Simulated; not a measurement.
Start of a relaxation of Ag-slab on MoSe2 (a run towards one local minimum of the spacing) (MoSe2 trigonal-prismatic (1H); layers strained to one cell):

```yaml
crystal:
  lattice:
    - [5.68508, 0.00000, 0.00000]
    - [-2.84254, 4.92342, 0.00000]
    - [0.00000, 0.00000, 31.28900]
  atoms:
    - { symbol: Se, position: [0.33333, 0.00000, 0.28764] }
    - { symbol: Se, position: [0.66667, 0.66667, 0.28764] }
    - { symbol: Se, position: [0.00000, 0.33333, 0.28764] }
    - { symbol: Mo, position: [0.33333, 0.33333, 0.34101] }
    - { symbol: Mo, position: [0.66667, 0.00000, 0.34101] }
    - { symbol: Mo, position: [0.00000, 0.66667, 0.34101] }
    - { symbol: Se, position: [0.33333, 0.00000, 0.39439] }
    - { symbol: Se, position: [0.66667, 0.66667, 0.39439] }
    - { symbol: Se, position: [0.00000, 0.33333, 0.39439] }
    - { symbol: Ag, position: [0.16667, 0.33333, 0.48707] }
    - { symbol: Ag, position: [0.16667, 0.83333, 0.48707] }
    - { symbol: Ag, position: [0.66667, 0.33333, 0.48707] }
    - { symbol: Ag, position: [0.66667, 0.83333, 0.48707] }
    - { symbol: Ag, position: [0.00000, 0.00000, 0.56217] }
    - { symbol: Ag, position: [0.00000, 0.50000, 0.56217] }
    - { symbol: Ag, position: [0.50000, 0.00000, 0.56217] }
    - { symbol: Ag, position: [0.50000, 0.50000, 0.56217] }
    - { symbol: Ag, position: [0.83333, 0.16667, 0.63727] }
    - { symbol: Ag, position: [0.83333, 0.66667, 0.63727] }
    - { symbol: Ag, position: [0.33333, 0.16667, 0.63727] }
    - { symbol: Ag, position: [0.33333, 0.66667, 0.63727] }
    - { symbol: Ag, position: [0.16667, 0.33333, 0.71237] }
    - { symbol: Ag, position: [0.16667, 0.83333, 0.71237] }
    - { symbol: Ag, position: [0.66667, 0.33333, 0.71237] }
    - { symbol: Ag, position: [0.66667, 0.83333, 0.71237] }
```

The numbers are results of PBE+D3(BJ) (plane waves to 420 eV, PAW), not measurements. No spin–orbit coupling; the runs are not spin-polarised. Its k-point mesh 9×9×1, Fermi–Dirac width 0.05 eV. A dipole correction is on.

Held fixed: the whole cell; x and y of atoms 18, 19, 20, 21, 22, 23, 24, 25 are held; free forces relaxed under 0.012 eV/Å.

Q: What does it relax into, and how much energy is released?

A: The energy falls by 0.108 eV, and the end has space group P3, which the start had and the run cannot lower; the largest move of an atom within the cell is 0.132 Å (Se8).

```yaml
crystal:
  lattice:
    - [5.68508, 0.00000, 0.00000]
    - [-2.84254, 4.92342, 0.00000]
    - [0.00000, 0.00000, 31.28900]
  atoms:
    - { symbol: Se, position: [0.33313, 0.99982, 0.29142] }
    - { symbol: Se, position: [0.66669, 0.66687, 0.29142] }
    - { symbol: Se, position: [0.00018, 0.33331, 0.29142] }
    - { symbol: Mo, position: [0.33345, 0.33335, 0.34490] }
    - { symbol: Mo, position: [0.66665, 0.00010, 0.34490] }
    - { symbol: Mo, position: [0.99990, 0.66655, 0.34490] }
    - { symbol: Se, position: [0.33302, 0.99968, 0.39861] }
    - { symbol: Se, position: [0.66666, 0.66698, 0.39861] }
    - { symbol: Se, position: [0.00032, 0.33334, 0.39861] }
    - { symbol: Ag, position: [0.16177, 0.33336, 0.48400] }
    - { symbol: Ag, position: [0.17159, 0.83823, 0.48400] }
    - { symbol: Ag, position: [0.66667, 0.33333, 0.48423] }
    - { symbol: Ag, position: [0.66664, 0.82841, 0.48400] }
    - { symbol: Ag, position: [0.00000, 0.00000, 0.55958] }
    - { symbol: Ag, position: [0.00026, 0.50147, 0.55970] }
    - { symbol: Ag, position: [0.50121, 0.99974, 0.55970] }
    - { symbol: Ag, position: [0.49853, 0.49879, 0.55970] }
    - { symbol: Ag, position: [0.83333, 0.16667, 0.63487] }
    - { symbol: Ag, position: [0.83333, 0.66667, 0.63487] }
    - { symbol: Ag, position: [0.33333, 0.16667, 0.63487] }
    - { symbol: Ag, position: [0.33333, 0.66667, 0.63497] }
    - { symbol: Ag, position: [0.16667, 0.33333, 0.71134] }
    - { symbol: Ag, position: [0.16667, 0.83333, 0.71134] }
    - { symbol: Ag, position: [0.66667, 0.33333, 0.71136] }
    - { symbol: Ag, position: [0.66667, 0.83333, 0.71134] }
```
